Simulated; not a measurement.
A periodic model of liquid or glassy (it is in mid-quench) silicon nitride (Si₃₆N₄₈): The frame is taken from the quench, at a set temperature of 1485 K (mean kinetic temperature of the ramp that ends there 1593 K), run with the CHGNet potential and a short-range wall. N atoms were pushed apart under 1.9 Å during the dynamics, to hinder bonds among them. The volume is set by the preparation, not predicted. It is a model cell: composition and starting density were chosen by hand, and all elements were melted together. The stretch lasted under a few ps.

```yaml
crystal:
  lattice:
    - [9.87483, 0.00000, 0.00000]
    - [0.00000, 9.87483, 0.00000]
    - [0.00000, 0.00000, 9.87483]
  atoms:
    - { symbol: Si, position: [0.93622, 0.80328, 0.08610] }
    - { symbol: Si, position: [0.70648, 0.08665, 0.66919] }
    - { symbol: Si, position: [0.09390, 0.49479, 0.84512] }
    - { symbol: Si, position: [0.00849, 0.46432, 0.45459] }
    - { symbol: Si, position: [0.83380, 0.52494, 0.93591] }
    - { symbol: Si, position: [0.63382, 0.18039, 0.23398] }
    - { symbol: Si, position: [0.12004, 0.99448, 0.68515] }
    - { symbol: Si, position: [0.36465, 0.06316, 0.27713] }
    - { symbol: Si, position: [0.27648, 0.45843, 0.38599] }
    - { symbol: Si, position: [0.19599, 0.81366, 0.24807] }
    - { symbol: Si, position: [0.52985, 0.43577, 0.33344] }
    - { symbol: Si, position: [0.68916, 0.65420, 0.11591] }
    - { symbol: Si, position: [0.43232, 0.14565, 0.97384] }
    - { symbol: Si, position: [0.52564, 0.58251, 0.85905] }
    - { symbol: Si, position: [0.44629, 0.87696, 0.74844] }
    - { symbol: Si, position: [0.06229, 0.73220, 0.52692] }
    - { symbol: Si, position: [0.70520, 0.21887, 0.91666] }
    - { symbol: Si, position: [0.50204, 0.29775, 0.71433] }
    - { symbol: Si, position: [0.18893, 0.28174, 0.63278] }
    - { symbol: Si, position: [0.73851, 0.35898, 0.49489] }
    - { symbol: Si, position: [0.02551, 0.73607, 0.79966] }
    - { symbol: Si, position: [0.50634, 0.57530, 0.58917] }
    - { symbol: Si, position: [0.04470, 0.54883, 0.17697] }
    - { symbol: Si, position: [0.89476, 0.99334, 0.91509] }
    - { symbol: Si, position: [0.57844, 0.87898, 0.29493] }
    - { symbol: Si, position: [0.78761, 0.96482, 0.39919] }
    - { symbol: Si, position: [0.30920, 0.39575, 0.06565] }
    - { symbol: Si, position: [0.32997, 0.82236, 0.49527] }
    - { symbol: Si, position: [0.45443, 0.84103, 0.01734] }
    - { symbol: Si, position: [0.95132, 0.15678, 0.47686] }
    - { symbol: Si, position: [0.76218, 0.64232, 0.37684] }
    - { symbol: Si, position: [0.12014, 0.20816, 0.92300] }
    - { symbol: Si, position: [0.03433, 0.07868, 0.18134] }
    - { symbol: Si, position: [0.87901, 0.31065, 0.05733] }
    - { symbol: Si, position: [0.40795, 0.07559, 0.57315] }
    - { symbol: Si, position: [0.26139, 0.63627, 0.96306] }
    - { symbol: N, position: [0.30680, 0.76732, 0.09488] }
    - { symbol: N, position: [0.93901, 0.58488, 0.81667] }
    - { symbol: N, position: [0.28278, 0.22476, 0.98530] }
    - { symbol: N, position: [0.19833, 0.71332, 0.40775] }
    - { symbol: N, position: [0.38133, 0.14211, 0.43205] }
    - { symbol: N, position: [0.65609, 0.54571, 0.25051] }
    - { symbol: N, position: [0.94384, 0.63025, 0.44142] }
    - { symbol: N, position: [0.03636, 0.84136, 0.66123] }
    - { symbol: N, position: [0.67584, 0.25949, 0.64387] }
    - { symbol: N, position: [0.90530, 0.47855, 0.09429] }
    - { symbol: N, position: [0.16051, 0.43951, 0.52982] }
    - { symbol: N, position: [0.93761, 0.98766, 0.08349] }
    - { symbol: N, position: [0.75621, 0.07364, 0.84854] }
    - { symbol: N, position: [0.92217, 0.08845, 0.32275] }
    - { symbol: N, position: [0.37905, 0.50408, 0.95458] }
    - { symbol: N, position: [0.72993, 0.22026, 0.10154] }
    - { symbol: N, position: [0.45019, 0.74195, 0.86077] }
    - { symbol: N, position: [0.18597, 0.66970, 0.81474] }
    - { symbol: N, position: [0.92811, 0.80917, 0.90977] }
    - { symbol: N, position: [0.54004, 0.23058, 0.87366] }
    - { symbol: N, position: [0.90173, 0.33064, 0.48184] }
    - { symbol: N, position: [0.55964, 0.78853, 0.14250] }
    - { symbol: N, position: [0.17587, 0.00736, 0.23213] }
    - { symbol: N, position: [0.41992, 0.73852, 0.62352] }
    - { symbol: N, position: [0.11355, 0.43105, 0.29900] }
    - { symbol: N, position: [0.68267, 0.59624, 0.93697] }
    - { symbol: N, position: [0.83639, 0.04555, 0.55502] }
    - { symbol: N, position: [0.16544, 0.50649, 0.04513] }
    - { symbol: N, position: [0.43187, 0.51494, 0.44907] }
    - { symbol: N, position: [0.41052, 0.89893, 0.35520] }
    - { symbol: N, position: [0.70158, 0.52761, 0.51445] }
    - { symbol: N, position: [0.07648, 0.71695, 0.17206] }
    - { symbol: N, position: [0.34874, 0.23147, 0.66300] }
    - { symbol: N, position: [0.06429, 0.06135, 0.83745] }
    - { symbol: N, position: [0.42125, 0.98250, 0.90215] }
    - { symbol: N, position: [0.65814, 0.02682, 0.30234] }
    - { symbol: N, position: [0.47163, 0.10468, 0.14826] }
    - { symbol: N, position: [0.03876, 0.22694, 0.06264] }
    - { symbol: N, position: [0.82121, 0.73367, 0.19251] }
    - { symbol: N, position: [0.55076, 0.99587, 0.64637] }
    - { symbol: N, position: [0.64335, 0.30715, 0.34833] }
    - { symbol: N, position: [0.71286, 0.80140, 0.41009] }
    - { symbol: N, position: [0.10678, 0.13361, 0.56973] }
    - { symbol: N, position: [0.13485, 0.32862, 0.80289] }
    - { symbol: N, position: [0.81952, 0.34748, 0.90283] }
    - { symbol: N, position: [0.29269, 0.93986, 0.63026] }
    - { symbol: N, position: [0.37670, 0.42545, 0.22648] }
    - { symbol: N, position: [0.49873, 0.47101, 0.72161] }
```

Calculation: PBE, scalar-relativistic without spin-orbit coupling (plane waves to 420 eV, PAW). Sampling: the zone centre alone; Fermi-Dirac width 0.1 eV; no spin polarisation.

Task: What static pressure (without the ions' kinetic part) does the frame have on this sampling and cutoff?

Result: 0.06 GPa

Task: Predict the force on each atom.

Result: 
```json
[
 {"atom": "Si1", "Fx": "0.98", "Fy": "1.00", "Fz": "2.12"},
 {"atom": "Si2", "Fx": "-0.66", "Fy": "-0.19", "Fz": "-0.15"},
 {"atom": "Si3", "Fx": "1.01", "Fy": "-0.24", "Fz": "0.37"},
 {"atom": "Si4", "Fx": "1.61", "Fy": "-0.99", "Fz": "-2.66"},
 {"atom": "Si5", "Fx": "-0.13", "Fy": "-3.32", "Fz": "-1.15"},
 {"atom": "Si6", "Fx": "-1.42", "Fy": "-1.43", "Fz": "-0.80"},
 {"atom": "Si7", "Fx": "0.96", "Fy": "2.14", "Fz": "-0.75"},
 {"atom": "Si8", "Fx": "-2.40", "Fy": "-0.21", "Fz": "2.73"},
 {"atom": "Si9", "Fx": "-1.70", "Fy": "-0.52", "Fz": "-2.26"},
 {"atom": "Si10", "Fx": "2.51", "Fy": "0.55", "Fz": "-3.69"},
 {"atom": "Si11", "Fx": "1.18", "Fy": "2.23", "Fz": "-4.49"},
 {"atom": "Si12", "Fx": "-2.99", "Fy": "0.76", "Fz": "1.43"},
 {"atom": "Si13", "Fx": "-1.56", "Fy": "-3.20", "Fz": "0.51"},
 {"atom": "Si14", "Fx": "-3.00", "Fy": "-2.26", "Fz": "2.55"},
 {"atom": "Si15", "Fx": "-0.62", "Fy": "0.63", "Fz": "-0.49"},
 {"atom": "Si16", "Fx": "-0.68", "Fy": "-1.76", "Fz": "-2.56"},
 {"atom": "Si17", "Fx": "-0.81", "Fy": "1.78", "Fz": "1.72"},
 {"atom": "Si18", "Fx": "1.42", "Fy": "-0.02", "Fz": "0.85"},
 {"atom": "Si19", "Fx": "-0.91", "Fy": "1.50", "Fz": "0.11"},
 {"atom": "Si20", "Fx": "-3.93", "Fy": "-0.53", "Fz": "1.78"},
 {"atom": "Si21", "Fx": "0.17", "Fy": "-1.21", "Fz": "0.16"},
 {"atom": "Si22", "Fx": "1.05", "Fy": "1.62", "Fz": "-1.69"},
 {"atom": "Si23", "Fx": "2.10", "Fy": "-2.95", "Fz": "-0.65"},
 {"atom": "Si24", "Fx": "3.61", "Fy": "-0.63", "Fz": "-0.53"},
 {"atom": "Si25", "Fx": "-0.50", "Fy": "-2.86", "Fz": "-0.27"},
 {"atom": "Si26", "Fx": "0.94", "Fy": "1.64", "Fz": "0.20"},
 {"atom": "Si27", "Fx": "-0.16", "Fy": "-0.69", "Fz": "-0.08"},
 {"atom": "Si28", "Fx": "1.52", "Fy": "-1.78", "Fz": "0.11"},
 {"atom": "Si29", "Fx": "-3.01", "Fy": "-0.31", "Fz": "-0.80"},
 {"atom": "Si30", "Fx": "1.21", "Fy": "0.05", "Fz": "1.62"},
 {"atom": "Si31", "Fx": "-0.33", "Fy": "-2.38", "Fz": "-0.28"},
 {"atom": "Si32", "Fx": "2.83", "Fy": "-1.88", "Fz": "-2.02"},
 {"atom": "Si33", "Fx": "-1.71", "Fy": "2.50", "Fz": "0.62"},
 {"atom": "Si34", "Fx": "0.89", "Fy": "-0.78", "Fz": "2.43"},
 {"atom": "Si35", "Fx": "-0.33", "Fy": "0.83", "Fz": "2.64"},
 {"atom": "Si36", "Fx": "3.55", "Fy": "1.69", "Fz": "3.87"},
 {"atom": "N37", "Fx": "-0.81", "Fy": "0.29", "Fz": "-0.92"},
 {"atom": "N38", "Fx": "2.23", "Fy": "-2.32", "Fz": "-1.16"},
 {"atom": "N39", "Fx": "0.44", "Fy": "1.80", "Fz": "1.74"},
 {"atom": "N40", "Fx": "1.07", "Fy": "4.03", "Fz": "2.42"},
 {"atom": "N41", "Fx": "-0.62", "Fy": "1.73", "Fz": "-6.09"},
 {"atom": "N42", "Fx": "0.03", "Fy": "1.54", "Fz": "0.90"},
 {"atom": "N43", "Fx": "-0.15", "Fy": "-0.02", "Fz": "1.08"},
 {"atom": "N44", "Fx": "-0.47", "Fy": "-0.84", "Fz": "-2.30"},
 {"atom": "N45", "Fx": "-1.96", "Fy": "0.48", "Fz": "-1.02"},
 {"atom": "N46", "Fx": "-0.41", "Fy": "1.39", "Fz": "0.48"},
 {"atom": "N47", "Fx": "2.44", "Fy": "-2.23", "Fz": "3.71"},
 {"atom": "N48", "Fx": "-1.88", "Fy": "-3.70", "Fz": "-1.58"},
 {"atom": "N49", "Fx": "1.46", "Fy": "-2.59", "Fz": "-1.71"},
 {"atom": "N50", "Fx": "0.73", "Fy": "-0.81", "Fz": "0.08"},
 {"atom": "N51", "Fx": "3.84", "Fy": "2.14", "Fz": "-1.65"},
 {"atom": "N52", "Fx": "1.34", "Fy": "0.50", "Fz": "-2.35"},
 {"atom": "N53", "Fx": "2.16", "Fy": "-0.44", "Fz": "1.97"},
 {"atom": "N54", "Fx": "-1.94", "Fy": "-1.93", "Fz": "-0.27"},
 {"atom": "N55", "Fx": "-2.13", "Fy": "3.68", "Fz": "1.71"},
 {"atom": "N56", "Fx": "0.55", "Fy": "1.53", "Fz": "0.15"},
 {"atom": "N57", "Fx": "1.96", "Fy": "-0.75", "Fz": "-0.03"},
 {"atom": "N58", "Fx": "2.37", "Fy": "0.39", "Fz": "-0.43"},
 {"atom": "N59", "Fx": "4.51", "Fy": "-2.49", "Fz": "1.31"},
 {"atom": "N60", "Fx": "2.17", "Fy": "-2.05", "Fz": "-2.91"},
 {"atom": "N61", "Fx": "-2.29", "Fy": "2.95", "Fz": "-0.29"},
 {"atom": "N62", "Fx": "-1.37", "Fy": "1.32", "Fz": "2.11"},
 {"atom": "N63", "Fx": "-1.50", "Fy": "-0.57", "Fz": "0.04"},
 {"atom": "N64", "Fx": "-2.22", "Fy": "-0.49", "Fz": "-1.73"},
 {"atom": "N65", "Fx": "-1.54", "Fy": "-0.55", "Fz": "0.42"},
 {"atom": "N66", "Fx": "-0.48", "Fy": "-1.49", "Fz": "-0.47"},
 {"atom": "N67", "Fx": "-1.91", "Fy": "1.32", "Fz": "0.25"},
 {"atom": "N68", "Fx": "-3.11", "Fy": "1.83", "Fz": "-0.66"},
 {"atom": "N69", "Fx": "2.57", "Fy": "-0.91", "Fz": "0.75"},
 {"atom": "N70", "Fx": "-0.61", "Fy": "-1.12", "Fz": "0.18"},
 {"atom": "N71", "Fx": "0.70", "Fy": "-1.12", "Fz": "1.15"},
 {"atom": "N72", "Fx": "1.22", "Fy": "-0.46", "Fz": "1.32"},
 {"atom": "N73", "Fx": "1.13", "Fy": "1.86", "Fz": "-0.22"},
 {"atom": "N74", "Fx": "-3.97", "Fy": "-0.06", "Fz": "4.38"},
 {"atom": "N75", "Fx": "0.19", "Fy": "-0.53", "Fz": "-1.94"},
 {"atom": "N76", "Fx": "0.23", "Fy": "0.44", "Fz": "0.44"},
 {"atom": "N77", "Fx": "-0.40", "Fy": "-0.74", "Fz": "1.60"},
 {"atom": "N78", "Fx": "-1.49", "Fy": "3.18", "Fz": "0.19"},
 {"atom": "N79", "Fx": "-1.48", "Fy": "0.99", "Fz": "-0.23"},
 {"atom": "N80", "Fx": "-1.58", "Fy": "3.17", "Fz": "-2.48"},
 {"atom": "N81", "Fx": "-0.05", "Fy": "0.77", "Fz": "-1.83"},
 {"atom": "N82", "Fx": "-0.76", "Fy": "1.42", "Fz": "0.78"},
 {"atom": "N83", "Fx": "0.19", "Fy": "-1.17", "Fz": "1.88"},
 {"atom": "N84", "Fx": "0.90", "Fy": "1.85", "Fz": "0.73"}
]
```
(forces in eV/Å)
